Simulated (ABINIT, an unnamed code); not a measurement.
An unnamed-code input for a self-consistent single point of Zr2Rh (Ibam, 6 atoms in the cell) (DFT, PBEsol, plane waves, PAW files made with PBE):

Unnamed-code input:
```yaml
# Zr2Rh
crystal:
  lattice:
    - [-3.17010800, 3.17914200, 2.77963000]
    - [3.17010800, -3.17914200, 2.77963000]
    - [3.17010800, 3.17914200, -2.77963000]
  atoms:
    - { symbol: Zr, position: [0.83194000, 0.16795000, 0.99989000] }
    - { symbol: Zr, position: [0.16806000, 0.83205000, 0.00011000] }
    - { symbol: Zr, position: [0.66806000, 0.66795000, 0.33601000] }
    - { symbol: Zr, position: [0.33194000, 0.33205000, 0.66399000] }
    - { symbol: Rh, position: [0.25000000, 0.75000000, 0.50000000] }
    - { symbol: Rh, position: [0.75000000, 0.25000000, 0.50000000] }
kpoints:
  mp_grid: { grid: [5, 5, 5] }
hamiltonian:
  xc: pbesol
  pseudopotentials: { paw: { folder: ./paw }, kind: paw }
scf:
  occupations: { method: fermi_dirac, width: 0.05 }
output:
  forces: true
  eigenvalues: true
  stress: true
```

**Question.** Write the same calculation as an input for ABINIT.

**Answer.** One input that does it (others would too):

```
# Zr2Rh, JTH v2.0 PBE PAW
pp_dirpath "./"
pseudos "Zr.GGA_PBE-JTH.xml, Rh.GGA_PBE-JTH.xml"
acell 3*1.0 Angstrom
rprim
        -3.1701080000    3.1791420000    2.7796300000
         3.1701080000   -3.1791420000    2.7796300000
         3.1701080000    3.1791420000   -2.7796300000
natom 6
ntypat 2
znucl 40 45
typat 1 1 1 1 2 2
xred
         0.8319400000    0.1679500000    0.9998900000
         0.1680600000    0.8320500000    0.0001100000
         0.6680600000    0.6679500000    0.3360100000
         0.3319400000    0.3320500000    0.6639900000
         0.2500000000    0.7500000000    0.5000000000
         0.7500000000    0.2500000000    0.5000000000
ecut 571 eV
pawecutdg 1143 eV
ixc -116133
occopt 3
tsmear 0.05 eV
nband 52
kptopt 1
ngkpt 5 5 5
nshiftk 1
shiftk 0 0 0
nstep 100
tolvrs 1.0e-12
prtwf 0
prtden 0
prtvol 1
enunit 2
```

Basis, cutoffs, solver keys and any potentials are the target program's own. This input uses DFT, PBEsol, plane waves, PAW (JTH v2.0 PBE PAW, files made for PBE).

The starting cell comes from a database of computed structures (which also holds hypothetical and non-ambient phases and stackings), without a prior relaxation at this level. Its lattice was rescaled by a random factor within 2.5 % of one.
